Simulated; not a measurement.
Reference: WS₂ (R3m), PBEsol+D3BJ with spin-orbit coupling, rigid bands (plane waves, PAW); axes and stresses refer to this cell.

```
WS2
1.0
    1.56016     0.90076     5.83965
   -1.56016     0.90076     5.83965
    0.00000    -1.80152     5.83965
W S
1 2
Direct
  0.00064   0.00064   0.00064
  0.42357   0.42357   0.42357
  0.24449   0.24449   0.24449
```

* **Seebeck coefficient, p-type 1e19 cm⁻³**: 228 μV/K
* **hole conductivity mass**: 0.55 mₑ
* **hole mass along x**: 0.46 mₑ

### Question
Change: biaxial stress xx = yy = -1 GPa (compression positive). What happens to Seebeck coefficient, p-type 1e19 cm⁻³, hole conductivity mass, hole mass along x?

### Answer
Seebeck coefficient, p-type 1e19 cm⁻³ moves little, to 227 μV/K; hole conductivity mass moves little, to 0.54 mₑ; hole mass along x shrinks to 0.44 mₑ.

### Question
Change: biaxial stress xx = yy = 1 GPa (compression positive). What happens to Seebeck coefficient, p-type 1e19 cm⁻³, hole conductivity mass, hole mass along x?

### Answer
Seebeck coefficient, p-type 1e19 cm⁻³ moves little, to 230 μV/K; hole conductivity mass moves little, to 0.56 mₑ; hole mass along x grows to 0.47 mₑ.

### Question
Change: hydrostatic pressure -2 GPa. What happens to Seebeck coefficient, p-type 1e19 cm⁻³, hole conductivity mass, hole mass along x?

### Answer
Seebeck coefficient, p-type 1e19 cm⁻³ rises to 239 μV/K; hole conductivity mass increases to 0.62 mₑ; hole mass along x goes up to 0.55 mₑ.

### Question
Change: uniaxial stress zz = -2 GPa (compression positive). What happens to Seebeck coefficient, p-type 1e19 cm⁻³, hole conductivity mass, hole mass along x?

### Answer
Seebeck coefficient, p-type 1e19 cm⁻³ goes up to 243 μV/K; hole conductivity mass rises to 0.65 mₑ; hole mass along x grows to 0.59 mₑ.

### Question
Change: uniaxial stress zz = 1 GPa (compression positive). What happens to Seebeck coefficient, p-type 1e19 cm⁻³, hole conductivity mass, hole mass along x?

### Answer
Seebeck coefficient, p-type 1e19 cm⁻³ moves little, to 223 μV/K; hole conductivity mass drops to 0.51 mₑ; hole mass along x shrinks to 0.41 mₑ.

### Question
Change: uniaxial stress zz = 2 GPa (compression positive). What happens to Seebeck coefficient, p-type 1e19 cm⁻³, hole conductivity mass, hole mass along x?

### Answer
Seebeck coefficient, p-type 1e19 cm⁻³ shrinks to 219 μV/K; hole conductivity mass decreases to 0.48 mₑ; hole mass along x shrinks to 0.38 mₑ.

Masses are for dilute carriers at 300 K, harmonic means over directions unless an axis is named. Seebeck coefficients are for the stated density at 300 K, with one relaxation time for all states and whether or not that doping can be reached. Stresses and pressures are the targets of the relaxation.  The structure type is held under load, also where the real crystal would transform.

WS2 (R3m) is not the form stable at room temperature and pressure; it is a metastable, high-pressure, high- or low-temperature or hypothetical form. PBEsol with a dispersion correction tends to overbind, so the cell can be several per cent short, in bad cases over ten, which usually narrows a gap: WS2 (R3m).
